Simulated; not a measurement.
CoAs: response to strain

The parent structure is CoAs (space group Pnma, No. 62; non-magnetic; a cell from a computed database, its experimental status unchecked).

```xyz
8
Lattice="5.2375 0.0000 0.0000 0.0000 3.4276 0.0000 0.0000 0.0000 5.7247" Properties=species:S:1:pos:R:3 pbc="T T T"
Co     2.6090     2.5707     1.7406
Co     2.6285     0.8569     3.9841
Co     0.0098     0.8569     4.6029
Co     5.2278     2.5707     1.1218
As     4.1995     2.5707     3.3716
As     1.0380     0.8569     2.3531
As     3.6568     0.8569     0.5093
As     1.5808     2.5707     5.2154
```

Cartesian axes are those of the cell as printed.

Strains are applied to the cell and any free atomic positions relax.

Calculations: Kohn–Sham DFT with the PBEsol functional, run with PAW and 420 eV plane waves, no SOC.

Notes on the quantities. energy relative to the base: free energy F; pressure: mean of the normal stresses, compression positive.

| variant | energy relative to the base | shortest interatomic distance | pressure |
|---|---|---|---|
| base | 0 meV/atom | 2.278 Å | 0.0 GPa |
| isotropic strain −0.37 % | ? | 2.272 Å | ? |
| uniaxial strain ε_zz = +2.17 % | +4.5 meV/atom | 2.290 Å | ? |
| tensor shear ε_xy = −1.69 % | +5.4 meV/atom | 2.278 Å | 0.3 GPa |

Question: What belongs in the blanks?

Answer: 
- isotropic strain −0.37 %, energy relative to the base: +0.9 meV/atom
- isotropic strain −0.37 %, pressure: 2.1 GPa
- uniaxial strain ε_zz = +2.17 %, pressure: -3.3 GPa

Without a gap, meshes like the base's 9×14×8 leave anisotropic stresses uncertain by several tenths of a GPa, and small strain energies with them. Whether these cells are dynamically stable was not tested. Starting moments died away, wholly or in part, for the base; another magnetic solution may exist. All final runs are without spin polarisation.
